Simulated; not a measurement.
## Run on a (110) slab of Re (cut from a parent of space group no. 194; 16 atoms in the cell): self-consistent single point

Method: revPBE, PAW files made with PBE (plane waves).

This input was run:

Input:
```yaml
# Re
crystal:
  lattice:
    - [4.382766, 0.000000, 0.000000]
    - [0.000000, 4.692479, 0.000000]
    - [0.000000, 0.000000, 25.678700]
  atoms:
    - { symbol: Re, position: [0.750000, 0.228070, 0.311542] }
    - { symbol: Re, position: [0.250000, 0.561404, 0.311542] }
    - { symbol: Re, position: [0.750000, 0.728070, 0.365388] }
    - { symbol: Re, position: [0.250000, 0.061404, 0.365388] }
    - { symbol: Re, position: [0.750000, 0.228070, 0.419235] }
    - { symbol: Re, position: [0.250000, 0.561404, 0.419235] }
    - { symbol: Re, position: [0.750000, 0.728070, 0.473077] }
    - { symbol: Re, position: [0.250000, 0.061404, 0.473077] }
    - { symbol: Re, position: [0.750000, 0.228070, 0.526923] }
    - { symbol: Re, position: [0.250000, 0.561404, 0.526923] }
    - { symbol: Re, position: [0.750000, 0.728070, 0.580769] }
    - { symbol: Re, position: [0.250000, 0.061404, 0.580769] }
    - { symbol: Re, position: [0.750000, 0.228070, 0.634612] }
    - { symbol: Re, position: [0.250000, 0.561404, 0.634612] }
    - { symbol: Re, position: [0.750000, 0.728070, 0.688458] }
    - { symbol: Re, position: [0.250000, 0.061404, 0.688458] }
basis:
  ecutwfc: 420.0 eV
kpoints:
  mp_grid:
    grid: [5, 5, 1]
hamiltonian:
  xc: revpbe
  pseudopotentials:
    paw: { folder: ./paw }
    kind: paw
efield:
  axis: 3
  dipole_correction: true
scf:
  occupations:
    method: methfessel_paxton
    width: 0.136 eV
output:
  forces: true
  eigenvalues: true
```

The program printed (abridged):

```
WARN dft: RAYON_NUM_THREADS=1 ignored (pool sized by the plan → 1); use --threads N
Pseudopotentials: kind: paw
Pseudopotential: Re, paw, valence charge 15
Crystal: 16 atoms, lattice volume = 528.109 Å³
Basis set: ecut = 420 eV, 10349 PW (Γ), exchange–correlation on 60×64×360 points (8 copies of the dense FFT grid, shifted against one another)
Bands: 144, of which v1, the nominal top of the filled ones, is band 120 counted from 1 (119 counted from 0)
Symmetry: 4 space group operations
k-points: 9 of 25
PAW frozen core: Re, regenerated for the run's functional, and the local potential with it
Initial density: superposition of atomic densities (neutral atoms: chi_scale 0, normalization atom)
Initial wavefunctions: pseudopotential atomic-orbital guess
Eigensolver: davidson
Functional: x = revpbe(κ = 1.245, μ = 0.2195149727645171), c = pbe(β = 0.06672455060314922)
SCF iter   1: F=—  HF=-174057.102057 eV  |F-HF|=—  |Δ(HF+E_count)|=         —  Δρ=5.39e-2  dr2=1.71e2  ethr=3.10e-3  p=0.000 e·Å  D=1.38e-9 V/Å  ΔV_dip=-0.00 eV  dr2_dipole=4.89e-7  V_vac-E_F(+/−)=7.14/7.14 eV  ⟨swp⟩=9.2  Hψ=6314  notcnv=0
all-band conjugate gradients solve this SCF's bands
efield: sawtooth ramp at fractional position 0.9500 (placed from the atoms, in the widest stretch of the axis that holds none …
preconditioner: auto → LDOS
SCF iter   2: F=—  HF=-174051.961638 eV  |F-HF|=—  |Δ(HF+E_count)|=    5.14e0  S|Δr|=    0.00e0  Δρ=3.92e-2  dr2=3.48e1  ethr=3.10e-3  p=-0.000 e·Å  D=-4.66e-5 V/Å  ΔV_dip=0.00 eV  dr2_dipole=8.86e-6  V_vac-E_F(+/−)=3.53/3.52 eV  ⟨swp⟩=4.0  Hψ=3175  [...]
SCF iter   3: F=—  HF=-174048.333480 eV  |F-HF|=—  |Δ(HF+E_count)|=    3.63e0  S|Δr|=    0.00e0  Δρ=1.01e-2  dr2=3.90e0  ethr=3.10e-3  p=0.000 e·Å  D=4.49e-6 V/Å  ΔV_dip=-0.00 eV  dr2_dipole=2.38e-7  V_vac-E_F(+/−)=5.05/5.05 eV  ⟨swp⟩=3.8  Hψ=2879  [...]
SCF iter   4: F=—  HF=-174047.894632 eV  |F-HF|=—  |Δ(HF+E_count)|=   4.39e-1  S|Δr|=    0.00e0  Δρ=2.31e-3  dr2=1.72e-1  ethr=1.63e-3  p=0.000 e·Å  D=7.54e-7 V/Å  ΔV_dip=-0.00 eV  dr2_dipole=4.91e-8  V_vac-E_F(+/−)=4.67/4.67 eV  ⟨swp⟩=2.1  Hψ=1826  [...]
SCF iter   5: F=—  HF=-174047.873026 eV  |F-HF|=—  |Δ(HF+E_count)|=   2.16e-2  S|Δr|=    0.00e0  Δρ=1.10e-3  dr2=2.26e-2  ethr=7.15e-5  p=0.000 e·Å  D=1.87e-6 V/Å  ΔV_dip=-0.00 eV  dr2_dipole=3.46e-8  V_vac-E_F(+/−)=4.54/4.54 eV  ⟨swp⟩=3.1  Hψ=2260  [...]
SCF iter   6: F=—  HF=-174047.870658 eV  |F-HF|=—  |Δ(HF+E_count)|=   2.37e-3  S|Δr|=    0.00e0  Δρ=4.34e-4  dr2=3.36e-3  ethr=9.41e-6  p=0.000 e·Å  D=2.13e-6 V/Å  ΔV_dip=-0.00 eV  dr2_dipole=7.20e-9  V_vac-E_F(+/−)=4.48/4.48 eV  ⟨swp⟩=2.3  Hψ=1799  [...]
SCF iter   7: F=—  HF=-174047.870618 eV  |F-HF|=—  |Δ(HF+E_count)|=   4.00e-5  S|Δr|=    0.00e0  Δρ=1.83e-4  dr2=4.72e-4  ethr=1.40e-6  p=0.000 e·Å  D=2.05e-6 V/Å  ΔV_dip=-0.00 eV  dr2_dipole=1.33e-10  V_vac-E_F(+/−)=4.43/4.43 eV  ⟨swp⟩=2.9  Hψ=1826 [...]
SCF iter   8: F=—  HF=-174047.870619 eV  |F-HF|=—  |Δ(HF+E_count)|=   1.62e-7  S|Δr|=    0.00e0  Δρ=8.61e-5  dr2=6.80e-5  ethr=1.97e-7  p=0.000 e·Å  D=2.27e-6 V/Å  ΔV_dip=-0.00 eV  dr2_dipole=7.93e-13  V_vac-E_F(+/−)=4.41/4.41 eV  ⟨swp⟩=3.2  Hψ=2358 [...]
SCF iter   9: F=—  HF=-174047.870803 eV  |F-HF|=—  |Δ(HF+E_count)|=   1.85e-4  S|Δr|=    0.00e0  Δρ=2.87e-5  dr2=1.26e-5  ethr=2.83e-8  p=0.000 e·Å  D=2.38e-6 V/Å  ΔV_dip=-0.00 eV  dr2_dipole=4.05e-13  V_vac-E_F(+/−)=4.40/4.40 eV  ⟨swp⟩=2.9  Hψ=2044 [...]
SCF iter  10: F=—  HF=-174047.870811 eV  |F-HF|=—  |Δ(HF+E_count)|=   8.11e-6  S|Δr|=    0.00e0  Δρ=1.13e-5  dr2=1.37e-6  ethr=5.27e-9  p=0.000 e·Å  D=2.45e-6 V/Å  ΔV_dip=-0.00 eV  dr2_dipole=1.34e-12  V_vac-E_F(+/−)=4.39/4.39 eV  ⟨swp⟩=2.7  Hψ=1734 [...]
SCF iter  11: F=—  HF=-174047.870812 eV  |F-HF|=—  |Δ(HF+E_count)|=   1.20e-6  S|Δr|=    0.00e0  Δρ=4.02e-6  dr2=1.26e-7  ethr=5.72e-10  p=0.000 e·Å  D=2.48e-6 V/Å  ΔV_dip=-0.00 eV  dr2_dipole=6.27e-14  V_vac-E_F(+/−)=4.39/4.39 eV  ⟨swp⟩=3.2  [...]
SCF iter  12: F=-174047.870813 eV  HF=-174047.870813 eV  |F-HF|=3.35e-8  |Δ(HF+E_count)|=   1.81e-7  S|Δr|=    0.00e0  Δρ=1.19e-6  dr2=1.15e-8  ethr=4.17e-11  p=0.000 e·Å  D=2.50e-6 V/Å  ΔV_dip=-0.00 eV  dr2_dipole=3.53e-14  V_vac-E_F(+/−)=4.39/4.39 [...]
SCF 1 converged in 12 iterations: F = -174047.870813 eV  dr2 = 1.15e-8
SCF converged after 12 iterations
Stability not checked (fill_not_monotonic)
Free energy (F): -174047.870813 eV
Harris-Foulkes:  -174047.870813 eV  (|F-HF|=3.35e-8)
Internal energy: -174047.864252 eV  (E = F + TS)
E sigma→0 (E₀):  -174047.869172 eV
Entropy (-TS):   -0.006560 eV (-0.410 meV/atom)
Fermi energy:    8.453428 eV
Dipole field:    D = 0.000002 V/Å  (p = 0.000007 e·Å, saw-weighted, corrected)
Work function:   Φ+ = 4.3924 eV   Φ− = 4.3924 eV
Levels:          The Fermi level and band energies are counted from a zero that moves with the ramp; work functions are not
--- Per-component energies (eV) ---
  E_band       = -4892.957478
  E_kinetic    = 8365.197149
  E_local      = -364259.899221  (includes V_loc(G=0)·N_el)
  E_nonlocal   = 1285.551165
  E_hartree    = 178382.633502
  E_xc         = -5701.536858
  E_vxc        = -4629.494184  (∫ρ·V_xc dr)
  E_paw        = -139421.391852  (= ΣΔE_a)
  E_vpaw       = -2419.610544  (= ΣTr[D̂ρ^β])
  E_aug_tail   = 0.000855  (compensation charges beyond the density's cutoff)
  E_efield     = 0.000000  (sawtooth field / dipole correction)
  E_vefield    = -0.000000  (∫n·V_field dr)
  E_ewald      = 147301.793874
  E_core_change = -0.212865  (= ΣΔE_core)
  E_smearing   = -0.006560  (= −TS)
  E_closure    = -0.000000  (closes the sum)
  Σ components = -174047.870813   (vs F -174047.870813, Δ=0.00e0)
--- Forces (eV/Å), atoms counted from 1 ---
  atom   1  Re     0.00000000     1.42772930     0.78487579
  atom   2  Re     0.00000000    -1.42772930     0.78487579
  atom   3  Re     0.00000000    -1.09091656    -1.26189552
  atom   4  Re     0.00000000     1.09091656    -1.26189552
  atom   5  Re     0.00000000     0.09066413    -0.63217051
  atom   6  Re     0.00000000    -0.09066413    -0.63217051
  atom   7  Re     0.00000000    -0.24729932    -0.18093375
  atom   8  Re     0.00000000     0.24729932    -0.18093375
  atom   9  Re     0.00000000    -0.24713902     0.18173825
  atom  10  Re     0.00000000     0.24713902     0.18173825
  atom  11  Re     0.00000000     0.09073111     0.63057131
  atom  12  Re     0.00000000    -0.09073111     0.63057131
  atom  13  Re     0.00000000    -1.09101922     1.26237048
  atom  14  Re     0.00000000     1.09101922     1.26237048
  atom  15  Re     0.00000000     1.42780473    -0.78455572
  atom  16  Re     0.00000000    -1.42780473    -0.78455572
  max |Σ_I F_I| component: 6.78e-7 eV/Å
--- Band table (eV; the first three rows and the last of 9) ---
  k-point 0: bands = ["-71.5713", "-71.5709", "-71.4951", "-71.4950", "-71.4679", "-71.4650", "-71.4175", "-71.4175", "-71.3779", "-71.3624", "-71.3254", "-71.3249", "-71.2545", "-71.1827", "-71.1805", "-71.1794", "-34.0239", "-33.9761", "-33.8623", [...]
  k-point 1: bands = ["-71.5653", "-71.5650", "-71.4997", "-71.4996", "-71.4642", "-71.4622", "-71.4204", "-71.4198", "-71.3752", "-71.3638", "-71.3263", "-71.3257", "-71.2517", "-71.2015", "-71.1775", "-71.1706", "-33.9826", "-33.9384", "-33.8130", [...]
  k-point 2: bands = ["-71.5529", "-71.5528", "-71.5094", "-71.5093", "-71.4582", "-71.4577", "-71.4247", "-71.4241", "-71.3703", "-71.3666", "-71.3278", "-71.3269", "-71.2420", "-71.2242", "-71.1730", "-71.1690", "-33.8670", "-33.8334", "-33.8322", [...]
  k-point 8: bands = ["-71.5299", "-71.5299", "-71.5136", "-71.5136", "-71.4510", "-71.4508", "-71.4358", "-71.4357", "-71.3599", "-71.3577", "-71.3438", "-71.3426", "-71.2236", "-71.2094", "-71.2013", "-71.1916", "-33.9536", "-33.9406", "-33.8949", [...]
```

The run converged in 12 iterations.

The starting cell comes from a database of computed structures (which also holds hypothetical and non-ambient phases and stackings), without a prior relaxation at this level. The slab is cut from that crystal, and its faces are unrelaxed. Its lattice was rescaled in the plane by a random factor within 2.5 % of one. Spin-orbit coupling is off. Spin polarisation is off. Forces in this geometry exceed 1 eV/Å.

Cost on one core of a shared machine: roughly 40 s.
